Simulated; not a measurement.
Starting geometry of a relaxation of a model of amorphous Hf18O33N2, as a machine-learned potential (CHGNet) left it. It is a model cell: composition and starting density were chosen by hand, and all elements were melted together.

```xyz
53
Lattice="8.8043 0.0000 0.0000 0.0000 8.8043 0.0000 0.0000 0.0000 8.8043" Properties=species:S:1:pos:R:3 pbc="T T T"
Hf     7.6363     7.5073     6.5866
Hf     7.4375     3.9105     7.9916
Hf     4.1391     1.8812     7.0123
Hf     1.3445     4.8579     6.4421
Hf     3.1753     5.7499     3.7853
Hf     3.2548     7.8067     0.5708
Hf     7.8241     1.6587     5.1613
Hf     4.7001     5.3334     6.7880
Hf     0.9622     1.1879     8.3751
Hf     8.4845     4.3628     2.4187
Hf     1.8491     2.2967     3.8462
Hf     5.7357     6.0875     1.9304
Hf     6.5038     0.4834     0.9254
Hf     2.5937     4.4279     0.7092
Hf     2.0833     8.3761     5.6844
Hf     5.0935     0.0285     3.9364
Hf     5.2254     3.2124     3.5262
Hf     0.6477     7.7219     2.6275
O      2.6092     2.2549     8.4634
O      0.5890     6.7157     6.1426
O      0.3409     5.8831     3.3747
O      4.1184     0.1118     5.7239
O      4.5674     6.3205     8.7400
O      3.0352     4.4034     7.4674
O      7.1792     4.9942     0.8770
O      1.9428     4.1978     4.5954
O      1.4290     0.1864     1.2437
O      3.0584     6.3531     5.8925
O      0.1207     0.5356     6.5733
O      7.8805     2.0768     0.1642
O      5.4557     3.4772     7.5580
O      8.5356     2.7655     3.6740
O      3.7046     1.7124     3.3500
O      6.7635     5.6828     6.8362
O      1.4992     3.3447     1.9851
O      6.8519     8.5304     5.0497
O      5.8324     2.1057     5.2641
O      6.6441     4.6179     3.2404
O      2.4947     7.6951     3.7663
O      4.4951     4.4107     4.9887
O      5.0207     6.7595     3.7881
O      0.6571     4.6051     8.3846
O      4.8623     8.1789     1.8119
O      7.4850     8.1825     8.3765
O      6.2332     1.4842     2.7378
O      2.3256     1.7763     5.8049
O      0.6762     0.4793     4.0914
O      8.4989     3.3364     6.3125
O      4.9494     0.7496     8.4238
O      2.2887     8.4268     7.7273
O      7.4234     7.7351     2.1452
N      4.1817     4.6084     2.1937
N      2.1705     6.3536     1.4925
```

Computed with PBE, scalar-relativistic without spin-orbit coupling (plane waves to 420 eV, PAW). Sampling: the zone centre alone; Fermi-Dirac width 0.02 eV; no spin polarisation. The cell may change its shape at fixed volume.

Neighbours within Hf-Hf 3.34 Å, Hf-O 2.78 Å, Hf-N 2.71 Å, O-O 1.58 Å, O-N 1.64 Å, N-N 1.70 Å count as bonded. Two cations that share two anions don't count as bonded, nor two that share one unless they lie closer than Hf-Hf 3.25 Å.

**Question.** What does the relaxation do?

**Answer.** The energy falls by 46 meV/atom in 29 steps, and the largest force component goes from 0.61 to 0.018 eV/Å. The calculation finished and met its thresholds. Stress components of up to 1.1 GPa stay. Mean coordination at one set of cut-offs (metal atoms count anions alone where O, N, F or Cl are present): Hf 6.11 to 6.44, O 3.09 to 3.27, N 4.00 to 4.00.

**Question.** Which 6 atoms move most, and how (Å, apart from the cell's own change and a common shift)?

**Answer.** 
```json
[
 {"atom": "O45", "dx": "0.22", "dy": "0.88", "dz": "-0.82"},
 {"atom": "O37", "dx": "0.31", "dy": "-0.24", "dz": "-0.73"},
 {"atom": "Hf10", "dx": "-0.29", "dy": "-0.50", "dz": "-0.17"},
 {"atom": "O44", "dx": "0.41", "dy": "0.31", "dz": "0.25"},
 {"atom": "O27", "dx": "0.04", "dy": "0.19", "dz": "0.47"},
 {"atom": "Hf9", "dx": "-0.13", "dy": "0.04", "dz": "0.47"}
]
```
